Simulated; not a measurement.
The parent structure is Cu3Au in the Cu3Au type structure (space group Pm-3m, No. 221; relaxed with 0.1 eV smearing).

```
CELL_PARAMETERS angstrom
      3.73461     0.00000     0.00000
      0.00000     3.73461     0.00000
      0.00000     0.00000     3.73461
ATOMIC_POSITIONS crystal
  Cu 0.00000 0.50000 0.50000
  Cu 0.50000 0.50000 0.00000
  Cu 0.50000 0.00000 0.50000
  Au 0.00000 0.00000 0.00000
```

Cartesian axes are those of the cell as printed.

Level of theory: DFT with r2SCAN, PAW potentials and a 500 eV plane-wave cutoff, no spin-orbit coupling.

Before the change:

- Pressure = 0.0 GPa

Perturbation: tensile biaxial strain of 0.54 % in the plane normal to [001], as in epitaxy on a mismatched substrate; the out-of-plane cell vector and the atoms relax.

Task: How does this affect the pressure?

Result: The pressure (mean of the normal stresses, compression positive) goes from zero to -0.5 GPa.

Task: Estimate the effect on the out-of-plane strain.

Result: The out-of-plane strain is -0.75 %.

Whether these cells are dynamically stable was not tested. All final runs are without spin polarisation.
